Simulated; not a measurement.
**H-capped Ge nanowire along [100], 9 atoms a period besides the caps**

Levels: PBE (plane waves to 420 eV, PAW); PBE with spin-orbit coupling; r2SCAN (plane waves to 500 eV, PAW); HSE06. Unmarked values and the geometry are of the first. Mesh 1×1×6. No spin polarisation. Periodic along z alone, with about 11 Å of vacuum beside it. An idealised model, cut from the bulk lattice. It keeps the symmetry and period of its start, so it need not be a minimum against all distortions. Values not marked SOC lack spin–orbit coupling. HSE06 ran on a 1×1×3 mesh and at PBE's edge points. Buckling under compression is shut out by symmetry and the short period.

- period along the axis (21 atoms) = 5.742 Å
- largest distance between nuclei across the axis = 7.68 Å
- energy over the bulk Ge and H2 molecule = +279 meV per atom other than the caps
- PBE gap = 3.79 eV, indirect, from Γ to the zone edge
- electron mass along the axis (PBE) = 0.72 mₑ
- hole mass along the axis (PBE) = 23 mₑ
- valence and conduction edges under the vacuum level (PBE) = 6.12 and 2.34 eV
- PBE+SOC gap at this geometry = 3.75 eV
- r2SCAN gap at this geometry = 4.21 eV
- HSE06 gap at this geometry = 4.70 eV
- axial stiffness dF/dε = 10 nN

```
CELL_PARAMETERS angstrom
     19.00000     0.00000     0.00000
      0.00000    19.00000     0.00000
      0.00000     0.00000     5.74197
ATOMIC_POSITIONS crystal
  Ge 0.35143 0.50000 0.50000
  Ge 0.42589 0.42589 0.25290
  Ge 0.42589 0.57411 0.74710
  Ge 0.50000 0.35143 0.50000
  Ge 0.50000 0.50000 0.00000
  Ge 0.50000 0.64857 0.50000
  Ge 0.57411 0.42589 0.74710
  Ge 0.57411 0.57411 0.25290
  Ge 0.64857 0.50000 0.50000
  H  0.30330 0.45322 0.65242
  H  0.30330 0.54678 0.34758
  H  0.37855 0.37855 0.09771
  H  0.37855 0.62145 0.90229
  H  0.45322 0.30330 0.65242
  H  0.54678 0.30330 0.34758
  H  0.45322 0.69670 0.34758
  H  0.54678 0.69670 0.65242
  H  0.62145 0.37855 0.90229
  H  0.62145 0.62145 0.09771
  H  0.69670 0.45322 0.34758
  H  0.69670 0.54678 0.65242
```
